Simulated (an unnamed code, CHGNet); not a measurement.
Enthalpy of formation of MoPt2 (Immm, No. 71) at several levels of theory

No measured value is used here.

```csv
level (code),value (eV/atom)
CHGNet-r²SCAN,-0.361
LDA (unnamed code),-0.415
PBE (unnamed code),-0.374
PBEsol-D3(BJ) (unnamed code),-0.413
r²SCAN+rVV10 (unnamed code),…
```

**Question.** Some entries are withheld; supply them.

**Answer.** 
- r²SCAN+rVV10 (unnamed code), value (eV/atom): -0.394

Density-functional levels without +SOC have no spin–orbit coupling, which shifts binding energies of heavy elements. CHGNet-r²SCAN, LDA, PBE, PBEsol-D3(BJ), r²SCAN+rVV10: the relaxation could not lower the start's symmetry, so the cell can be a saddle point above a distorted one. Each level is taken at its own relaxed cell. Cutoffs differ between the levels. The unnamed code's density-functional and Hartree–Fock values are scalar-relativistic unless marked +SOC, with PAW data made under PBE.

Machine-learned potentials (CHGNet-r²SCAN) are trained on DFT data: a solid inside that data is no test of them.
